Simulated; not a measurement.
**(Ga,Y)N: Ga5Y3N8**

A 16-atom cell of (Ga,Y)N started in the wurtzite structure, site fractions Ga 0.625, Y 0.375, short-range order -0.07 among the nearest mixed sites (0 is random, a negative value favours unlike neighbours), space group P1 at the end.

Values marked by level come from PBE (plane waves to 420 eV, PAW); HSE06 (plane waves to 420 eV, PAW). Geometries and values that name no level are of the first. Spin–orbit coupling is left out; PBE gaps are too small against experiment. Its k-point mesh 3×4×4, Fermi–Dirac width 0.01 eV. HSE06 ran on meshes of its own (2×3×3); its edges and gaps are taken over the mesh and over extra points off it, mostly where PBE has its edges.

| Quantity | Value |
|---|---|
| volume per atom | 13.81 Å³ |
| Ga–N bonds (within 1.22 times the sum of covalent radii) | 1.991 Å on average, from 1.940 to 2.115 (20) |
| N–Y bonds (within 1.22 times the sum of covalent radii) | 2.410 Å on average, from 2.217 to 2.941 (15) |
| check of the structure type | not passed: over a tenth of the atoms count other neighbours than the ideal type within 1.2 times their shortest bond (scaled by covalent radii), so no mixing enthalpy is given |
| PBE gap over the mesh and listed points off it | 1.75 eV |
| HSE06 gap (2×3×3 mesh) | 2.85 eV |

```
CELL_PARAMETERS angstrom
      7.10352     0.00208     0.00479
      0.00192     5.89444     0.01087
      0.00337     0.00979     5.27750
ATOMIC_POSITIONS crystal
  Y  0.96404 0.33693 0.98186
  Ga 0.50857 0.32792 0.99238
  Y  0.26575 0.81424 0.97823
  Ga 0.74217 0.82907 0.98903
  Y  0.26088 0.18625 0.48123
  Ga 0.74138 0.16340 0.49397
  Ga 0.52762 0.65832 0.49420
  Ga 0.98705 0.67660 0.50108
  N  0.97552 0.34395 0.42485
  N  0.53422 0.34830 0.36103
  N  0.26008 0.80123 0.42160
  N  0.75226 0.84147 0.36638
  N  0.25679 0.19636 0.92801
  N  0.70820 0.13524 0.86001
  N  0.53681 0.63749 0.86347
  N  0.97868 0.70325 0.87069
```
